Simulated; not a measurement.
What raising the pressure from 0.11 to 0.30 GPa does to CsSnI3

Start from CsSnI3 in the cubic perovskite structure (space group Pm-3m, No. 221; a = 6.271 Å). This cell is not fully relaxed: it is still under a pressure of 0.11 GPa.

The change: cell and atoms relaxed at a pressure of 0.3 GPa. The differences below are therefore smaller than those from zero pressure would be.

Level of theory: DFT with PBE, PAW potentials and a 420 eV plane-wave cutoff, spin-orbit coupling left out. k-mesh 6×6×6 (Γ-centred); smearing 0.05 eV (Fermi–Dirac).

The volume per atom falls by 0.58 Å³ (49.33 Å³ → 48.75 Å³) and the density increases by 0.05 g/cm³ to 4.31 g/cm³. The lattice parameter a shrinks by 0.047 bohr to 11.804 bohr and the shortest interatomic distance decreases by 0.0234 bohr to 5.902 bohr. The band gap falls by 0.05 eV (0.45 eV → 0.40 eV) and the gap character stays direct at R. The width of the top valence band rises by 0.07 eV (2.03 eV → 2.10 eV) and the electron mass (degenerate bands, along [100]) changes from 0.035, 0.75, 0.75 mₑ (at R) to 0.032, 0.73, 0.73 mₑ (at R). The hole mass goes from 0.048 mₑ (at R) to 0.042 mₑ (at R).

Cost of the whole job for the changed cell (relaxation, final SCF and bands): about 90 core-seconds (a rough figure).

With I present, leaving out spin-orbit coupling can change the band edges. Load acts through the strain it causes; cell and atoms are relaxed under it. Effective masses come from finite differences of ±0.01 Å⁻¹. Whether these cells are dynamically stable was not tested. Many cubic perovskites are stable only at high temperature; tilts and polar distortions were not tested.
